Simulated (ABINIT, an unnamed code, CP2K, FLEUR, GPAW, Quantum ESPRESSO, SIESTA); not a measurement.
## TiAl (P1, 2 atoms in the cell) computed with different codes at matched settings

Self-consistent single point.

```
TiAl
1.0
    2.83000     0.00000     0.00000
    0.00000     2.83000     0.00000
    0.00000     0.00000     4.07000
Ti Al
1 1
Direct
  0.00372   0.98463   0.01185
  0.49628   0.51537   0.48815
```

All programs got the same cell, k-point mesh and kind of occupations (in the unnamed code's words: kpoints.mp_grid.grid = 8 8 6; scf.occupations.method = fermi_dirac; scf.occupations.width = 0.136 eV); potentials, basis and cutoffs are each program's usual ones.

| code | model | pressure (GPa) | largest force (eV/Å) | k-points | cutoff |
|---|---|---|---|---|---|
| ABINIT | PBE, norm-conserving pseudopotentials (PseudoDojo nc-sr-05 PBE standard) | 0.23 | 0.701 | 196 | 42 Ha |
| Quantum ESPRESSO | PBE, SSSP 1.1.2 efficiency (PBE) pseudopotentials | 0.34 | 0.698 | 196 | 50 Ry |
| FLEUR | PBE, all-electron FLAPW (FLEUR), scalar-relativistic valence | – | 0.705 | 196 | Kmax 4.2 1/bohr |
| unnamed code | PBE, default PAW files | 0.31 | 0.694 | 196 | default |
| GPAW | PBE, GPAW PAW datasets PBE (gpaw-data 1.0.1) | 0.52 | 0.702 | 196 | 800 eV |
| SIESTA | GGA PBE, numerical atomic orbitals TZP, PseudoDojo PBE standard norm-conserving potentials (rewritten from UPF to PSML) | -1.44 | 0.670 | 223 | grid 300 Ry |
| CP2K | PBE, GPW, TZVP-MOLOPT-SR-GTH basis, GTH-PBE potentials (GTH_POTENTIALS) | 0.46 | 0.703 | 196 | grid 600 Ry |

A dash marks a value that a program does not give, or that is left out as unsure.

The spread over the programs that give each value: pressure within 1.96 GPa; largest force within 0.035 eV/Å.

The starting cell has typed, rounded lattice constants, without a prior relaxation at this level. Its atoms were displaced at random from the sites of space group no. 123. On the unnamed code's run: Spin polarisation is off.

Problem. Why do the programs differ, and what cannot be compared?

Solution. Differences of this kind can come from the potentials, where these differ, and from what each basis and cutoff leave unconverged. The zero of total energies and Fermi levels follows the potentials and each program's conventions, so they are not compared here. SIESTA and CP2K use small atom-centred bases, whose incompleteness enters pressures, forces and empty levels differently from a plane-wave cutoff. FLEUR treats all electrons, but the usual bases taken here (sphere radii, linearisation, local orbitals, empty states) were not tested for convergence, so the values are no reference for the others. The unnamed code's pressure is given at a fixed set of plane waves, as the other plane-wave codes print theirs; with its correction for the finite basis it is 0.36 GPa. The programs reduce the same mesh by symmetry to different extents, which changes the work and not the result. In the pressure, SIESTA (by 1.77) lies more than 1 GPa from the median of the plane-wave programs.

Left out of this page: Elk (not drawn, or without a comparable value).

The unnamed code is a quantum-chemistry and plane-wave program.

Keys are those of the unnamed code.
